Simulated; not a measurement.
The reference is Ir in the fcc (Cu type) structure (space group Fm-3m, No. 225; a = 3.844 Å).

Calculations: r2SCAN (PAW, scalar-relativistic without spin-orbit coupling).

Base values:

The magnetic state is not spin-polarised and the largest site moment is 0.00 μB. The density comes out as 22.47 g/cm³.

Modification: every Ir is replaced by Co; the structure is relaxed again.

Tabulated Pauling electronegativity and covalent radius: Ir 2.20, 1.41 Å; Co 1.88, 1.26 Å.

Q: What happens to the magnetic state?

A: The magnetic state goes from not spin-polarised to ferromagnetic.

Q: What happens to the largest site moment?

A: The largest site moment goes from zero to 1.95 μB.

Q: How does this affect the density?

A: The density decreases by 13.44 g/cm³ (22.47 g/cm³ → 9.03 g/cm³).

The magnetic state is the one reached from the starting moments; the real material's order can differ, and small cells can't hold many antiferromagnetic ones. Whether these cells are dynamically stable was not tested. Spin-polarised in the final run: Co; the other runs are not. This is not the structure that Co has at room temperature and ambient pressure.
